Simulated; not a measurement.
# Step by step: formation energy of Ta2ZnC (P6₃/mmc) from the elements

Subject: the formation energy of Ta2ZnC (P6₃/mmc) from the elements. Reaction: C (graphite) + Zn (hcp) + 2 Ta (bcc) → Ta2ZnC (P6₃/mmc). The sign is products less reactants. The value is per atom of the solid.

Ta2ZnC (P6₃/mmc), 8 atoms in the cell; this is a structure built by hand that this text hasn't matched to a measured one. Conventional cell: a = 3.0960 Å, b = 3.0960 Å, c = 13.5444 Å, α = 90.00°, β = 90.00°, γ = 120.00°.

Setting: static, neutral cells (PAW) whose structures rest at the PBE+D3(BJ) level. The program runs with its default PAW set. Other levels take these structures, unless marked own geometry. The lattices are those relaxed with PBE+D3(BJ), so at other levels the solids can be strained, which adds to the spread. The runs are scalar-relativistic, without spin-orbit coupling.

Total energies of the cells in eV, at zero smearing width. They compare only within one column; the weights balance every element.

```csv
cell,atoms,weight,r2SCAN+D4,r2SCAN+D4 (own geometry)
Ta2ZnC (P6₃/mmc),8,+2,-46936.33011,-46936.33339
C (graphite),4,−1,-1006.96431,-1006.97076
Zn (hcp),2,−2,-6651.58269,-6651.58402
Ta (bcc),1,−8,-9944.41510,-9944.41693
```

r2SCAN+D4: 2 × (-46936.33011) − (-1006.96431) − 2 × (-6651.58269) − 8 × (-9944.41510) = -7.210 eV; dividing by 16 atoms gives -0.45 eV/atom.

r2SCAN+D4 (own geometry): 2 × (-46936.33339) − (-1006.97076) − 2 × (-6651.58402) − 8 × (-9944.41693) = -7.193 eV; dividing by 16 atoms gives -0.45 eV/atom.

What follows from the r2SCAN+D4 value: A formula unit of Ta2ZnC has 4 atoms, so it forms with -0.4506 × 4 = -1.802 eV, or -173.9 kJ/mol at 96.485 kJ/mol per eV.
